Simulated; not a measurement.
Cost and result by functional for the adsorption energy of NH3 on the 1x1 (101) surface of anatase TiO2 (cut with top plane O), one in a 2x1 cell, started at the site 'over Ti at depth 0.9 Å', in the program (plane waves, PAW). Single points on the PBE structure, on one kind of machine; costs are rough ratios of the slab run's core time (references not counted) to the cheapest single point. r2SCAN's cost holds its higher cutoff (500 against 420 eV). Differences are taken against HSE06 for comparison alone: no measured value is at hand, so the table doesn't rank accuracy. HSE06 ran on a coarser k-mesh, which lowers its cost and may carry part of its shift.

Host crystal: anatase TiO2, with a band gap (PBE, scalar-relativistic without spin-orbit coupling).

Model: 40-atom slab, 9.4 Å thick at the start under the adsorbate (thin: gaps and levels are the slab's own), 3x4x1 mesh, Fermi-Dirac 0.01 eV, dipole correction, 14 atoms held, the rest relaxed; no symmetry held; no spin, no spin-orbit, no U, no dispersion correction. At the end it is bonded to Ti. In PBE it is, or lies within 0.03 eV of, the lowest of the starts that converged. These notes are the PBE run's. Adsorption energies are against NH3(g). A negative adsorption energy means that the adsorbate is more stable on the surface than in its reference.

```
functional                     relative cost  adsorption energy (eV)  less HSE06 (eV)
-----------------------------  -------------  ----------------------  ---------------
RPBE                                       1                   -0.54             0.34
r2SCAN                                     2                   -1.01            -0.13
HSE06                                     20                   -0.88             0.00
PBE (the relaxed run's value)              –                   -0.79             0.09
```

The values span 0.47 eV, while the single points' costs differ by a factor of roughly 20. Differences are of unrounded values.

The program is a quantum-chemistry and plane-wave code.
